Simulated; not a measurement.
The reference is Tl₃VSe₄ (space group I-43m, No. 217; a = 7.8261 Å; a cell from a computed database, its experimental status unchecked).

Method: r2SCAN, PAW, cutoff 500 eV, scalar-relativistic without spin-orbit coupling, earlier PAW set.

Base values:

| Quantity | Result |
|---|---|
| Density | 6.79 g/cm³ |
| Valley order | N along ⟨110⟩ 1.82 eV; a point along ⟨100⟩, about 0.3 Å⁻¹ from Γ 2.00 eV |

One thing is altered: a hydrostatic pressure of 4.2 GPa.

Problem. What happens to the density and valley order?

Solution. The density rises by 0.91 g/cm³ to 7.70 g/cm³; the valley order (the lowest conduction-band minima on the path, energy above the VBM, named in the base's zone) stays the same while both valleys come down: N along ⟨110⟩ from 1.82 to 1.56 eV, and the point along ⟨100⟩, about 0.3 Å⁻¹ from Γ, from 2.00 to 1.80 eV. The VBM moves from H to N, so the gap becomes direct.

Spin-orbit coupling, missing from the scalar runs, can matter with Tl. The levels and masses belong to the bands next to the band gap. Load acts through the strain it causes; cell and atoms are relaxed under it. Stability against distortions was not tested. Starting moments died away for the base, as expected for d⁰ vanadium(V). All final runs are without spin polarisation.
